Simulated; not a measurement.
The parent structure is TlBiS2 (space group R-3m, No. 166).

```
TlBiS2
1.0
    2.07859     1.20008     7.44473
   -2.07859     1.20008     7.44473
    0.00000    -2.40015     7.44473
Tl Bi S
1 1 2
Direct
  0.50000   0.50000   0.50000
  0.00000   0.00000   0.00000
  0.26316   0.26316   0.26316
  0.73684   0.73684   0.73684
```

Cartesian axes are those of the cell as printed.

Level of theory: PBE (plane waves to 420 eV, PAW, without spin-orbit coupling).

For the base:

| Property | Value |
|---|---|
| Electron mass | 0.21 mₑ along c, 0.15 mₑ across (at Γ) |
| Band gap | 0.50 eV |

It is then changed as follows: tensile biaxial strain of 2.40 % in the plane normal to [001], as in epitaxy on a mismatched substrate; the out-of-plane cell vector and the atoms relax.

Problem. Estimate the effect on the electron mass and band gap.

Solution. The electron mass goes from 0.21 mₑ along c, 0.15 mₑ across (at Γ) to 0.21 mₑ out of plane, 0.16 mₑ in plane (at Γ); the band gap falls by 0.10 eV to 0.40 eV.

Spin-orbit coupling, missing from the scalar runs, can matter with Bi and Tl. Masses are band curvatures over ±0.01 Å⁻¹ around the edge. Stability against distortions was not tested.

The program is a quantum-chemistry and plane-wave code.
